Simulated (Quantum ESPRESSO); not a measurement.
# Quantum ESPRESSO run on LaTeCl (P4/nmm, 6 atoms in the cell): self-consistent single point

Level of theory: PBEsol, GBRV 1.5 ultrasoft (PBESOL) pseudopotentials (plane waves; Quantum ESPRESSO).

This input was run:

```fortran
&CONTROL
  calculation = 'scf',
  prefix = 'run',
  outdir = './tmp',
  pseudo_dir = './',
  tprnfor = .true.,
  tstress = .true.,
/
&SYSTEM
  ibrav = 0,
  nat = 6,
  ntyp = 3,
  ecutwfc = 40,
  ecutrho = 200,
  occupations = 'smearing',
  smearing = 'fermi-dirac',
  degauss = 0.0036749,
/
&ELECTRONS
  conv_thr = 1e-10,
  mixing_beta = 0.7,
/
ATOMIC_SPECIES
La   138.9055  la_pbesol_v1.uspp.F.UPF
Te   127.6000  te_pbesol_v1.uspp.F.UPF
Cl    35.4500  cl_pbesol_v1.4.uspp.F.UPF
CELL_PARAMETERS {angstrom}
   4.5552100000     0.0000000000     0.0000000000
   0.0000000000     4.5552100000     0.0000000000
   0.0000000000     0.0000000000     8.3201100000
ATOMIC_POSITIONS {angstrom}
La    0.0000000000    2.2776050000    6.3157955010
La    2.2776050000    0.0000000000    2.0043144990
Te    0.0000000000    2.2776050000    3.0112974123
Te    2.2776050000    0.0000000000    5.3088125877
Cl    0.0000000000    0.0000000000    0.0000000000
Cl    2.2776050000    2.2776050000    0.0000000000
K_POINTS {automatic}
7 7 4  0 0 0
```

The program printed (abridged):

```
     Message from routine setup:
     using ibrav=0 with symmetry is DISCOURAGED, use correct ibrav instead
     G-vector sticks info
     --------------------
     sticks:   dense  smooth     PW     G-vecs:    dense   smooth      PW
     Sum        1185     949    277                55615    39755    6207

     bravais-lattice index     =            0
     lattice parameter (alat)  =       8.6081  a.u.
     unit-cell volume          =    1165.0444 (a.u.)^3
     number of atoms/cell      =            6
     number of atomic types    =            3
     number of electrons       =        48.00
     number of Kohn-Sham states=           29
     kinetic-energy cutoff     =      40.0000  Ry
     charge density cutoff     =     200.0000  Ry
     scf convergence threshold =      1.0E-10
     mixing beta               =       0.7000
     number of iterations used =            8  plain     mixing
     Exchange-correlation= SLA  PW   PSX  PSC
                           (   1   4  10   8   0   0   0)

     crystal axes: (cart. coord. in units of alat)
               a(1) = (   1.000000   0.000000   0.000000 )
               a(2) = (   0.000000   1.000000   0.000000 )
               a(3) = (   0.000000   0.000000   1.826504 )

     reciprocal axes: (cart. coord. in units 2 pi/alat)
               b(1) = (  1.000000  0.000000  0.000000 )
               b(2) = (  0.000000  1.000000  0.000000 )
               b(3) = (  0.000000  0.000000  0.547494 )

     ./la_pbesol_v1.uspp.F.UPF
     Pseudo is Ultrasoft + core correction, Zval = 11.0
     Using radial grid of  995 points,  8 beta functions with:
     Q(r) pseudized with  8 coefficients,  rinner =    1.700   1.700   1.700
                                                       1.700   1.700   1.700
                                                       1.700

     ./te_pbesol_v1.uspp.F.UPF
     Pseudo is Ultrasoft + core correction, Zval =  6.0
     Using radial grid of  891 points,  5 beta functions with:
     Q(r) pseudized with  6 coefficients,  rinner =    1.800   1.800   1.800
                                                       1.800   1.800

     ./cl_pbesol_v1.4.uspp.F.UPF
     Pseudo is Ultrasoft + core correction, Zval =  7.0
     Using radial grid of  909 points,  6 beta functions with:
     Q(r) pseudized with  8 coefficients,  rinner =    1.300   1.300   1.300
                                                       1.300   1.300

     atomic species   valence    mass     pseudopotential
     La               11.00   138.90550     La( 1.00)
     Te                6.00   127.60000     Te( 1.00)
     Cl                7.00    35.45000     Cl( 1.00)

     16 Sym. Ops., with inversion, found ( 8 have fractional translation)

   Cartesian axes

     site n.     atom                  positions (alat units)
         1        La     tau(   1) = (   0.0000000   0.5000000   1.3864993  )
         2        La     tau(   2) = (   0.5000000   0.0000000   0.4400049  )
         3        Te     tau(   3) = (   0.0000000   0.5000000   0.6610666  )
         4        Te     tau(   4) = (   0.5000000   0.0000000   1.1654375  )
         5        Cl     tau(   5) = (   0.0000000   0.0000000   0.0000000  )
         6        Cl     tau(   6) = (   0.5000000   0.5000000   0.0000000  )

     number of k points=    30  Fermi-Dirac smearing, width (Ry)=  0.0037
                       cart. coord. in units 2pi/alat
        k(    1) = (   0.0000000   0.0000000   0.0000000), wk =   0.0102041
        k(    2) = (   0.0000000   0.0000000   0.1368735), wk =   0.0204082
        k(    3) = (   0.0000000   0.0000000  -0.2737470), wk =   0.0102041
   [... 27 lines left out ...]

     Dense  grid:    55615 G-vectors     FFT dimensions: (  40,  40,  72)

     Smooth grid:    39755 G-vectors     FFT dimensions: (  36,  36,  64)

     Initial potential from superposition of free atoms

     starting charge      47.9408, renormalised to      48.0000

     negative rho (up, down):  1.851E-01 0.000E+00

     Self-consistent Calculation

     iteration #  1     ecut=    40.00 Ry     beta= 0.70
     Davidson diagonalization with overlap
     ethr =  1.00E-02,  avg # of iterations =  1.5

     Threshold (ethr) on eigenvalues was too large:
     Diagonalizing with lowered threshold

     Davidson diagonalization with overlap
     ethr =  1.58E-04,  avg # of iterations =  3.8

     negative rho (up, down):  1.609E-01 0.000E+00

     total energy              =    -324.51278860 Ry
     estimated scf accuracy    <       0.06185371 Ry

     iteration #  2     ecut=    40.00 Ry     beta= 0.70
     Davidson diagonalization with overlap
     ethr =  1.29E-04,  avg # of iterations =  4.4

     negative rho (up, down):  1.482E-01 0.000E+00

     total energy              =    -324.51938206 Ry
     estimated scf accuracy    <       0.03586191 Ry

     iteration #  3     ecut=    40.00 Ry     beta= 0.70
     Davidson diagonalization with overlap
     ethr =  7.47E-05,  avg # of iterations =  5.2

     negative rho (up, down):  1.442E-01 0.000E+00

     total energy              =    -324.52742840 Ry
     estimated scf accuracy    <       0.00724103 Ry

   [... 6 blocks of this kind left out ...]

     iteration # 10     ecut=    40.00 Ry     beta= 0.70
     Davidson diagonalization with overlap
     c_bands:  1 eigenvalues not converged
     ethr =  1.55E-11,  avg # of iterations =  5.8

     negative rho (up, down):  1.429E-01 0.000E+00

     total energy              =    -324.52955966 Ry
     estimated scf accuracy    <          4.0E-09 Ry

     iteration # 11     ecut=    40.00 Ry     beta= 0.70
     Davidson diagonalization with overlap
     ethr =  8.30E-12,  avg # of iterations =  4.1

     negative rho (up, down):  1.429E-01 0.000E+00

     End of self-consistent calculation

          k = 0.0000 0.0000 0.0000 (  4951 PWs)   bands (ev):

   -24.6292 -24.6228  -9.0814  -8.2469  -8.2310  -8.2310  -8.1990  -8.1990
    -7.1034  -7.0049  -2.1237  -1.5631   3.0787   3.0787   3.3694   3.8171
     5.3927   5.3927   5.7168   6.6358   6.6358   8.1608   8.1608   8.1769
     8.7396   9.9534  10.2612  10.2613  10.2630

          k = 0.0000 0.0000 0.1369 (  5020 PWs)   bands (ev):

   -24.6285 -24.6235  -9.0688  -8.2839  -8.2275  -8.2275  -8.2025  -8.2025
    -7.0686  -7.0048  -2.1910  -1.5093   3.0808   3.0808   3.3432   3.8131
     5.3521   5.3521   5.9018   6.7395   6.7395   7.7841   8.0902   8.0902
     8.8950   9.7805  10.2575  10.2577  10.2674

   [... 28 blocks of this kind left out ...]

     the Fermi energy is     8.4933 ev

!    total energy              =    -324.52955966 Ry
     estimated scf accuracy    <          4.5E-11 Ry
     smearing contrib. (-TS)   =      -0.00000433 Ry
     internal energy E=F+TS    =    -324.52955532 Ry

     The total energy is F=E-TS. E is the sum of the following terms:
     one-electron contribution =     -20.53600872 Ry
     hartree contribution      =      32.27852024 Ry
     xc contribution           =    -145.30801338 Ry
     ewald contribution        =    -190.96405346 Ry

     convergence has been achieved in  11 iterations

     negative rho (up, down):  1.429E-01 0.000E+00

     Forces acting on atoms (cartesian axes, Ry/au):

     atom    1 type  1   force =     0.00000000    0.00000000    0.00362513
     atom    2 type  1   force =     0.00000000    0.00000000   -0.00362513
     atom    3 type  2   force =     0.00000000    0.00000000    0.00115889
     atom    4 type  2   force =     0.00000000    0.00000000   -0.00115889
     atom    5 type  3   force =     0.00000000    0.00000000    0.00000000
     atom    6 type  3   force =     0.00000000    0.00000000    0.00000000

     Total force =     0.005382     Total SCF correction =     0.000022

     negative rho (up, down):  1.429E-01 0.000E+00
          total   stress  (Ry/bohr**3)                   (kbar)     P=      -26.94
  -0.00018312   0.00000000   0.00000000          -26.94        0.00        0.00
   0.00000000  -0.00018312   0.00000000            0.00      -26.94        0.00
   0.00000000   0.00000000  -0.00018325            0.00        0.00      -26.96

   JOB DONE.
```

The run converged in 11 iterations.

The starting cell comes from a database of computed structures (which also holds hypothetical and non-ambient phases and stackings), without a prior relaxation at this level. Spin-orbit coupling is off.

Cost on one core of a shared machine: roughly 3 min.
